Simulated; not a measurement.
Here is the system:

```
CELL_PARAMETERS angstrom
      4.34658     0.01720    -0.06373
      0.01720     4.43700    -0.07388
     -0.04147    -0.04808     2.84547
ATOMIC_POSITIONS crystal
  Ge 0.00000 0.00000 0.00000
  Ge 0.50000 0.50000 0.50000
  O  0.30024 0.31035 0.99507
  O  0.80031 0.18951 0.49976
  O  0.19969 0.81049 0.50024
  O  0.69976 0.68965 0.00493
```

No spin polarisation.

Level of theory: r2SCAN (plane waves to 500 eV, PAW, no spin-orbit coupling). Γ-centred 8×8×11 mesh, Fermi–Dirac width 0.05 eV.

Q: Estimate the valence-band top at Γ (three highest levels, from the VBM).

A: 0.00, -0.77, -0.88 eV.

Q: Estimate the band gap.

A: 2.77 eV.

Q: What is the computed gap character?

A: Direct at Γ.

Q: What stress (xx, yy, zz, yz, xz, xy; compression positive) does the calculation give?

A: (5.64, 2.96, 7.00, 5.52, 4.73, -1.99) GPa.

The cells carry an imposed strain or load. Whether these cells are dynamically stable was not tested. The cell was made from GeO₂ in the rutile structure (space group P4_2/mnm, No. 136) by this change: strain tensor (xx, yy, zz, yz, xz, xy) = (−1.45, +0.60, −0.86, −1.68, −1.45, +0.39) %.

The program is a quantum-chemistry and plane-wave code.
